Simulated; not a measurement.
zinc blende AlN, (110) cell, strained to SiC (AlN held in this type, which need not be the stable form; held in plane at the lattice of SiC): strain -0.53 and -0.53 % in plane, +0.26 % along the normal after relaxing.

```xyz
4
Lattice="3.0971 0.0000 0.0000 0.0000 4.3798 0.0000 0.0000 0.0000 3.1215" Properties=species:S:1:pos:R:3 pbc="T T T"
Al     0.0000    -0.0024     0.0000
N      1.5485     1.0973     0.0000
Al     1.5485     2.1875     1.5608
N      0.0000     3.2872     1.5608
```

Methods: PBE (plane waves to 420 eV, PAW); r2SCAN (plane waves to 500 eV, PAW); HSE06 (plane waves to 420 eV, PAW); HSE06 with spin-orbit coupling (plane waves to 420 eV, PAW). Geometries and values that name no level are of the first. Values not marked SOC have no spin–orbit coupling; PBE gaps are too small against experiment. Its k-point mesh 10×7×10, Fermi–Dirac width 0.01 eV. HSE06 ran on meshes of its own (6×5×6, 6×4×5); its edges and gaps are taken over the mesh and over extra points off it, mostly where PBE has its edges.

All levels ran on one geometry.

```
level         mesh  gap (eV)  valence edge over the mean potential (eV)  conduction edge (eV)
---------  -------  --------  -----------------------------------------  --------------------
PBE        10×7×10      3.28                                       3.52                  6.79
r2SCAN     10×7×10      3.89                                       3.25                  7.14
HSE06        6×5×6       [?]                                        [?]                   [?]
HSE06+SOC    6×4×5       [?]                                        [?]                   [?]
```

Q: Some entries are withheld; supply them.

A: 
- HSE06, gap (eV): 4.50
- HSE06, valence edge over the mean potential (eV): 2.58
- HSE06, conduction edge (eV): 7.08
- HSE06+SOC, gap (eV): 4.50
- HSE06+SOC, valence edge over the mean potential (eV): 2.58
- HSE06+SOC, conduction edge (eV): 7.08
